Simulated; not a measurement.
Subject: the energy of one form of As over another. The value is E(A) − E(B), in meV per atom.

A: As (F-43m), 4 atoms in the cell; this is a structure built by hand that this text hasn't matched to a measured one, k-point mesh 6×6×6 on the run's own vectors.
```yaml
crystal:
  lattice:
    - [0.00000, 4.13774, 4.13774]
    - [4.13774, 0.00000, 4.13774]
    - [4.13774, 4.13774, 0.00000]
  atoms:
    - { symbol: As, position: [0.10515, 0.10515, 0.10515] }
    - { symbol: As, position: [0.10515, 0.68454, 0.10515] }
    - { symbol: As, position: [0.10515, 0.10515, 0.68454] }
    - { symbol: As, position: [0.68454, 0.10515, 0.10515] }
```

B: As (R-3m), 2 atoms in the cell, k-point mesh 12×12×12 on the run's own vectors.
```
As
1.0
   -1.89212     3.27725     0.00000
   -3.78424     0.00000     0.00000
   -1.89212     1.09242     3.36737
As
2
Direct
  0.76965   0.76965   0.69104
  0.23035   0.23035   0.30896
```

Computed with an electronic-structure code (plane waves, PAW), its PAW set soft_1, cutoff 420 eV, 500 eV for r2SCAN. The structures are at rest with PBE+D3(BJ); other levels are single points on them. HSE06 runs on coarser k-point meshes, mended by the PBE difference between the two meshes. Neutral cells; Fermi-Dirac smearing of at most 0.05 eV in the solids, energies taken to zero width. The lattices are those relaxed with PBE+D3(BJ), so at other levels the solids can be strained, which adds to the spread. A dispersion term (D3(BJ), or D4 for r2SCAN) was computed beside these levels and is taken off wherever the name lacks it. Space groups of crystals are read within 0.01 Å. No zero-point or thermal terms. No phonons were computed, so the higher form may be unstable once its symmetry is let go.

Give the value at the level PBE.

156 meV/atom for A less B, so As (R-3m) (B) lies lower.

How does the value move with the functional?


| Method | value (meV/atom) | less PBE |
|---|---|---|
| PBE+D3(BJ) | 362 | 206 |
| r2SCAN | 186 | 30 |
| HSE06 | 157 | 1 |

The levels shown span 206 meV/atom, from PBE (156) to PBE+D3(BJ) (362).

The program is a code for electronic structure.
